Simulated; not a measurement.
Start from WSe2 (space group P6_3/mmc, No. 194; a = 3.279 Å, c = 12.786 Å; layered, stacked along the Cartesian z axis). Axes: x lies along a and z along c of the hexagonal cell.

The values are results of PBE-D3(BJ) (plane waves to 420 eV, PAW, without spin-orbit coupling), not measurements.

For the base:

```
Property                              Result
---------------------  ---------------------
Band gap                             0.87 eV
Valence-band top at Γ  0.00, -0.96, -1.20 eV
```

Now apply this change: the cell is stretched by 0.60 % along x with no lateral relaxation, atoms relaxed at fixed cell.

**Question.** What happens to the band gap?

**Answer.** The band gap rises by 0.02 eV to 0.89 eV.

**Question.** What happens to the valence-band top at Γ?

**Answer.** The valence-band top at Γ (three highest levels, from the VBM) changes from 0.00, -0.96, -1.20 eV to 0.00, -0.95, -1.17 eV.

Spin-orbit coupling, missing from the scalar runs, can matter with W. The cells carry an imposed strain or load. Whether these cells are dynamically stable was not tested.

The program is an electronic-structure code.
